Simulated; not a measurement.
Input:

End structure of the (001) surface of NbP in its 1x1 cell (cut with top plane P, bottom plane Nb), outermost plane spacing 0.94 Å in the ideal cut:

```
CELL_PARAMETERS angstrom
      3.34694     0.00000     0.00000
      0.00000     3.34694     0.00000
      0.00000     0.00000    31.50000
ATOMIC_POSITIONS crystal
  Nb 0.00000 0.50000 0.26172
  P  0.50000 0.00000 0.28745
  Nb 0.00000 0.00000 0.34851
  P  0.50000 0.50000 0.37869
  Nb 0.50000 0.00000 0.43917
  P  0.00000 0.50000 0.46922
  Nb 0.50000 0.50000 0.52988
  P  0.00000 0.00000 0.56002
  Nb 0.00000 0.50000 0.62070
  P  0.50000 0.00000 0.65114
  Nb 0.00000 0.00000 0.71222
  P  0.50000 0.50000 0.74128
```

Model: 12-atom slab, Nb6P6, 15.2 Å thick at the start, 11x11x1 mesh, Fermi-Dirac 0.1 eV, dipole correction, all atoms relaxed; start symmetry kept, larger cells not searched; no spin, no spin-orbit, no U.

### Question
Estimate the work function of the top face that PBE returns for this input.

### Answer
5.36 eV

### Question
Predict the surface energy (mean of two unlike faces) from PBE.

### Answer
2.23 J/m^2
